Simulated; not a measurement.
## A computed series for BN: response to strain

The parent structure is BN in the zinc blende structure (space group F-43m, No. 216).

```xyz
2
Lattice="0.0000 1.8123 1.8123 1.8123 0.0000 1.8123 1.8123 1.8123 0.0000" Properties=species:S:1:pos:R:3 pbc="T T T"
B      0.0000     0.0000     0.0000
N      0.9062     0.9062     0.9062
```

Cartesian axes are those of the cell as printed.

Strains are applied to the cell and any free atomic positions relax.

Calculations: DFT with PBE, PAW potentials and a 420 eV plane-wave cutoff, spin-orbit coupling left out.

Candidates:
(a) uniaxial strain ε_zz = +3.00 %
(b) uniaxial strain ε_zz = +1.50 %
(c) uniaxial strain ε_zz = −3.00 %

Notes on the quantities. energy relative to the base: free energy F.

Question: Order them by energy relative to the base, highest first.

Answer: (c) uniaxial strain ε_zz = −3.00 % (+13 meV/atom), (a) uniaxial strain ε_zz = +3.00 % (+13 meV/atom), (b) uniaxial strain ε_zz = +1.50 % (+3.2 meV/atom)

No phonon test of stability was made.
